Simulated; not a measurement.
**Unnamed-code run on a (001) slab of Tc (cut from a parent of space group no. 194; 4 atoms in the cell): self-consistent single point**

Computed with PBE, PAW files (plane waves; the unnamed code).

The input file:

Unnamed-code input:
```yaml
crystal:
  lattice:
    - [2.739360, 0.000000, 0.000000]
    - [-1.369680, 2.372355, 0.000000]
    - [0.000000, 0.000000, 22.577200]
  atoms:
    - { symbol: Tc, position: [0.005251, -0.004987, 0.645324] }
    - { symbol: Tc, position: [0.001859, -0.003591, 0.451516] }
    - { symbol: Tc, position: [0.343096, 0.664717, 0.352834] }
    - { symbol: Tc, position: [0.649794, 0.343861, 0.550326] }
kpoints:
  mp_grid:
    grid: [9, 9, 1]
hamiltonian:
  xc: pbe
  pseudopotentials:
    paw: { folder: ./paw }
    kind: paw
scf:
  occupations:
    method: fermi_dirac
    width: 0.1
output:
  forces: true
  eigenvalues: true
  stress: true
```

Output, abridged:

```
WARN basis.ecutwfc = 500 eV, the default
WARN dft: RAYON_NUM_THREADS=1 ignored (pool sized by the plan → 1); use --threads N
Pseudopotentials: kind: paw
Pseudopotential: Tc, paw, valence charge 15
Crystal: 4 atoms, lattice volume = 146.723 Å³
Basis set: ecut = 500 eV, 3611 PW (Γ), exchange–correlation on 40×40×360 points (8 copies of the dense FFT grid, shifted against one another)
Bands: 36, of which v1, the nominal top of the filled ones, is band 30 counted from 1 (29 counted from 0)
Symmetry: 1 space group operations
Space group: P1 (ITA 1), of the structure as read, at distance tolerance 5.3e-5 Å
k-points: 41 of 81 (time reversal used)
Initial density: superposition of atomic densities (neutral atoms: chi_scale 0, normalization atom)
Initial wavefunctions: pseudopotential atomic-orbital guess
Eigensolver: davidson
Functional: x = pbe(κ = 0.804, μ = 0.2195149727645171), c = pbe(β = 0.06672455060314922)
SCF iter   1: F=—  HF=-21592.680666 eV  |F-HF|=—  |Δ(HF+E_count)|=         —  Δρ=4.56e-2  dr2=3.36e1  ethr=3.10e-3  ⟨swp⟩=8.2  Hψ=7330  notcnv=0
all-band conjugate gradients solve this SCF's bands
preconditioner: auto → LDOS
SCF iter   2: F=—  HF=-21590.739480 eV  |F-HF|=—  |Δ(HF+E_count)|=    1.94e0  Δρ=3.71e-2  dr2=1.44e1  ethr=3.10e-3  ⟨swp⟩=3.6  Hψ=3932  notcnv=0
SCF iter   3: F=—  HF=-21590.186739 eV  |F-HF|=—  |Δ(HF+E_count)|=   5.53e-1  Δρ=6.32e-3  dr2=4.56e-1  ethr=3.10e-3  ⟨swp⟩=2.5  Hψ=2587  notcnv=0
SCF iter   4: F=—  HF=-21590.151779 eV  |F-HF|=—  |Δ(HF+E_count)|=   3.50e-2  Δρ=2.56e-3  dr2=4.19e-2  ethr=7.60e-4  ⟨swp⟩=2.1  Hψ=2147  notcnv=0
SCF iter   5: F=—  HF=-21590.148638 eV  |F-HF|=—  |Δ(HF+E_count)|=   3.14e-3  Δρ=7.21e-4  dr2=2.72e-3  ethr=6.98e-5  ⟨swp⟩=2.1  Hψ=2040  notcnv=0
SCF iter   6: F=—  HF=-21590.148572 eV  |F-HF|=—  |Δ(HF+E_count)|=   6.61e-5  Δρ=2.26e-4  dr2=1.67e-4  ethr=4.54e-6  ⟨swp⟩=2.1  Hψ=2160  notcnv=0
SCF iter   7: F=—  HF=-21590.148570 eV  |F-HF|=—  |Δ(HF+E_count)|=   1.45e-6  Δρ=7.07e-5  dr2=3.27e-5  ethr=2.78e-7  ⟨swp⟩=2.5  Hψ=2541  notcnv=0
SCF iter   8: F=—  HF=-21590.148679 eV  |F-HF|=—  |Δ(HF+E_count)|=   1.09e-4  Δρ=2.35e-5  dr2=5.77e-6  ethr=5.44e-8  ⟨swp⟩=2.1  Hψ=1876  notcnv=0
SCF iter   9: F=-21590.148679 eV  HF=-21590.148679 eV  |F-HF|=1.16e-8  |Δ(HF+E_count)|=   1.01e-7  Δρ=4.55e-6  dr2=7.33e-8  ethr=1.67e-10  ⟨swp⟩=7.3  Hψ=8626  notcnv=0
SCF 1 converged in 9 iterations: F = -21590.148679 eV  dr2 = 7.33e-8
SCF converged after 9 iterations
Free energy (F): -21590.148679 eV
Harris-Foulkes:  -21590.148679 eV  (|F-HF|=1.16e-8)
Internal energy: -21589.998952 eV  (E = F + TS)
E sigma→0 (E₀):  -21590.073815 eV
Entropy (-TS):   -0.149727 eV (-37.432 meV/atom)
Fermi energy:    5.883218 eV
--- Per-component energies (eV) ---
  E_band       = -1178.497625
  E_kinetic    = 2489.592122
  E_local      = -76630.147534  (includes V_loc(G=0)·N_el)
  E_nonlocal   = 1144.284538
  E_hartree    = 36736.937849
  E_xc         = -954.451190
  E_vxc        = -1174.970195  (∫ρ·V_xc dr)
  E_paw        = -13112.977547  (= ΣΔE_a)
  E_vpaw       = -481.096870  (= ΣTr[D̂ρ^β])
  E_aug_tail   = -0.000115  (compensation charges beyond the density's cutoff)
  E_ewald      = 28736.762925
  E_smearing   = -0.149727  (= −TS)
  E_closure    = -0.000000  (closes the sum)
  Σ components = -21590.148679   (vs F -21590.148679, Δ=0.00e0)
--- Forces (eV/Å), atoms counted from 1 ---
  atom   1  Tc    -0.21848805     0.09977694    -0.73285510
  atom   2  Tc     0.01616475     0.01897416    -1.64781397
  atom   3  Tc    -0.07647381     0.00367772     1.19014380
  atom   4  Tc     0.27879798    -0.12242935     1.19056846
  max |Σ_I F_I| component: 4.32e-5 eV/Å
--- Stress (GPa, compression-positive) ---
       -3.011858       0.169799      -0.178741
        0.169799      -2.871976       0.169553
       -0.178741       0.169553      -3.496976
  P = ⅓ Tr σ = -3.1269 GPa (-31.269 kbar)
  The stress holds the Pulay correction. Without it, at fixed plane waves, as pw.x and ABINIT print it: P = -3.1287 GPa
--- Band table (eV; the first three rows and the last of 41) ---
  k-point 0: bands = ["-60.9839", "-60.8810", "-60.8005", "-60.6978", "-33.4851", "-33.1336", "-32.6924", "-32.5013", "-32.4848", "-32.4020", "-32.3954", "-32.3921", "-32.3170", "-32.3157", "-32.2344", "-32.2247", "-0.9547", "0.1921", "0.6262", [...]
  k-point 1: bands = ["-60.9636", "-60.8635", "-60.7867", "-60.6848", "-33.4455", "-33.1237", "-32.7313", "-32.5927", "-32.5217", "-32.4925", "-32.4439", "-32.4229", "-32.3882", "-32.3390", "-32.3147", "-32.2527", "-0.5175", "0.6168", "1.0234", [...]
  k-point 2: bands = ["-60.9111", "-60.8191", "-60.7521", "-60.6522", "-33.3466", "-33.1423", "-32.9280", "-32.8076", "-32.7002", "-32.6265", "-32.6007", "-32.5403", "-32.4902", "-32.4038", "-32.3929", "-32.3069", "0.4816", "1.3115", "1.7114", [...]
  k-point 40: bands = ["-60.8162", "-60.7439", "-60.6945", "-60.5970", "-33.3971", "-33.3481", "-33.1983", "-33.1484", "-32.9179", "-32.7929", "-32.7272", "-32.6900", "-32.5871", "-32.5443", "-32.5161", "-32.4372", "1.0440", "1.1286", "1.4356", [...]
```

The run converged in 9 iterations.

The starting cell comes from a database of computed structures (which also holds hypothetical and non-ambient phases and stackings), without a prior relaxation at this level. The slab is cut from that crystal, and its faces are unrelaxed. Its atoms were displaced at random. Spin polarisation is off. Forces in this geometry exceed 1 eV/Å.
